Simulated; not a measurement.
## OH on monolayer 1H MoS2, one in a 3x3 cell, started at the site 'top S'

Host crystal: monolayer 1H MoS2, with a band gap (PBE, scalar-relativistic without spin-orbit coupling).

Method: r2SCAN, at the PBE geometry (plane waves to 500 eV, PAW).

Set-up: 29 atoms; mesh 2x2x1; 0.01 eV smearing; dipole correction on; single point; no symmetry held, on the structure that PBE left; spin-polarised, ending with about 1.0 μB a cell; orders that need a larger cell were not tried, no spin-orbit, no U, no dispersion correction. The program's check for a lower electronic state was not made. It is one chosen start, not shown to be the lowest state of the adsorbate.

The adsorption energy against H2O(g) − ½ H2(g) at the same level is 2.53 eV and the change of the step from the bottom to the top vacuum level, against the clean slab is -0.12 eV. The height of the binding atom over the mean of the host atoms within 0.3 Å of the top one is 1.767 Å and the magnetic moment of the cell is 1.00 μB. The nearest host atoms of the binding atom comes out as S at 1.87 Å, S at 3.13 Å, S at 3.40 Å and the note is in the relaxation the adsorbate left its starting site by 0.6 Å.

A negative adsorption energy means that the adsorbate is more stable on the surface than in its reference.
